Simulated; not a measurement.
## Report: LaAlO3 (Pm-3m), biaxial stress in the (001) plane

Cell and atoms are relaxed with PBEsol to each stress (compression positive); bands and masses by PBEsol with spin-orbit coupling, rigid bands (plane waves, PAW). Strains are changes of length against the unloaded cell.

```xyz
5
Lattice="3.7716 0.0000 0.0000 0.0000 3.7716 0.0000 0.0000 0.0000 3.7716" Properties=species:S:1:pos:R:3 pbc="T T T"
La     1.8858     1.8858     1.8858
Al     0.0000     0.0000     0.0000
O      0.0000     1.8858     0.0000
O      1.8858     0.0000     0.0000
O      0.0000     0.0000     1.8858
```

```json
[
 {"stress (GPa)": "-2.00", "strain [001] (%)": "-0.37", "strain [100] (%)": "0.52", "gap (eV)": "3.339", "mₑ* [001]": "0.66", "mₑ* [100]": "0.52", "mₕ* [001]": "0.99", "mₕ* [100]": "1.97"},
 {"stress (GPa)": "-1.00", "strain [001] (%)": "-0.19", "strain [100] (%)": "0.26", "gap (eV)": "3.389", "mₑ* [001]": "0.65", "mₑ* [100]": "0.53", "mₕ* [001]": "1.13", "mₕ* [100]": "1.86"},
 {"stress (GPa)": "0", "strain [001] (%)": "0", "strain [100] (%)": "0", "gap (eV)": "3.439", "mₑ* [001]": "0.57", "mₑ* [100]": "0.57", "mₕ* [001]": "1.57", "mₕ* [100]": "1.57"},
 {"stress (GPa)": "1.00", "strain [001] (%)": "0.18", "strain [100] (%)": "-0.25", "gap (eV)": "3.395", "mₑ* [001]": "0.49", "mₑ* [100]": "0.61", "mₕ* [001]": "3.0", "mₕ* [100]": "1.21"},
 {"stress (GPa)": "2.00", "strain [001] (%)": "0.36", "strain [100] (%)": "-0.49", "gap (eV)": "3.345", "mₑ* [001]": "0.47", "mₑ* [100]": "0.60", "mₕ* [001]": "8.3", "mₕ* [100]": "1.00"}
]
```

[001] is the normal of the loaded plane; [010] strains as [100]. Masses are conductivity masses at 300 K in electron masses.

From the two loads next to zero, find the biaxial modulus and the ratio of out-of-plane to in-plane strain.

Between -1.00 and 1.00 GPa the strain along [100] changes by -0.51 % and that along [001] by 0.37 %. The modulus is 2.00/0.0051 = 390 GPa and the ratio of the strains 0.73 (PBEsol, atoms relaxed). For a cubic (001) plane the ratio is 2C₁₂/C₁₁ and the modulus C₁₁ + C₁₂ − 2C₁₂²/C₁₁, which gives C₁₁ ≈ 360 GPa and C₁₂ ≈ 129 GPa.

How fast does the gap move on either side of zero load?

Under tension, (3.389 − 3.439) eV over -1.00 GPa = 50 meV/GPa, or about -19 eV per unit strain; under compression, (3.395 − 3.439) eV over 1.00 GPa = -44 meV/GPa, or about 18 eV per unit strain. The two slopes part by 94 meV/GPa; gaps are resolved to about 0.01 eV, which allows 20 meV/GPa, so they differ, even in sign: the gap has a turning point near zero load.

Take the carrier density and the relaxation time as fixed, so that ρ ∝ m*. What gauge factor (Δρ/ρ)/ε follows for current along [100] at the loads next to zero?

holes at -1.00 GPa: (1.86/1.57 − 1)/0.0026 ≈ 71; holes at 1.00 GPa: (1.21/1.57 − 1)/-0.0025 ≈ 92. These are means over a finite load; the small-strain gauge factor differs, most where the load has already emptied the upper valleys or bands. Carriers and loads whose mass moves by under 12 % aren't resolved and aren't listed. The change of shape, which adds a term of order 1 to 2, and that of the scattering between valleys or bands are left out.

Masses are those of dilute carriers in rigid bands with one relaxation time, without polarons. Third decimals of gaps are kept for the arithmetic. Every relaxation keeps the starting phase (space group P4/mmm under this load), so a transition, a distortion that breaks the symmetry or fracture can't show.

LaAlO3 (Pm-3m): a high-temperature phase held by its symmetry.
